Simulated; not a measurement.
Cost and result by functional for the adsorption energy of H2O on monolayer 1H WS2, one in a 3x3 cell, started at the site 'top S', in the program (plane waves, PAW). Single points on the PBE structure, on one kind of machine; costs are rough ratios of the slab run's core time (references not counted) to the cheapest single point. r2SCAN's cost holds its higher cutoff (500 against 420 eV). Differences are taken against HSE06 for comparison alone: no measured value is at hand, so the table doesn't rank accuracy. All functionals ran on the same k-mesh.

Host crystal: monolayer 1H WS2, with a band gap (PBE, scalar-relativistic without spin-orbit coupling).

Slab: 30 atoms; k 2x2x1, smearing 0.01 eV, dipole-corrected; 1 atoms held, the rest relaxed; no symmetry held; no spin, no spin-orbit, no U, no dispersion correction. At the end no host atom lies within bonding distance. In PBE it is, or lies within 0.03 eV of, the lowest of the starts that converged. These notes are the PBE run's. Adsorption energies are against H2O(g). A negative adsorption energy means that the adsorbate is more stable on the surface than in its reference.

| functional | relative cost | adsorption energy (eV) | less HSE06 (eV) |
|---|---|---|---|
| RPBE | 1 | -0.01 | 0.00 |
| r2SCAN | 3 | -0.03 | -0.01 |
| HSE06 | 50 | -0.01 | 0.00 |
| PBE (the relaxed run's value) | – | -0.02 | -0.01 |

The values span 0.01 eV, while the single points' costs differ by a factor of roughly 50. Differences are of unrounded values. The water is only physisorbed, and none of these functionals holds long-range dispersion, which gives much of such binding. So all of them likely bind it too weakly, and their agreement doesn't show that the value is right.

The program is a first-principles code.
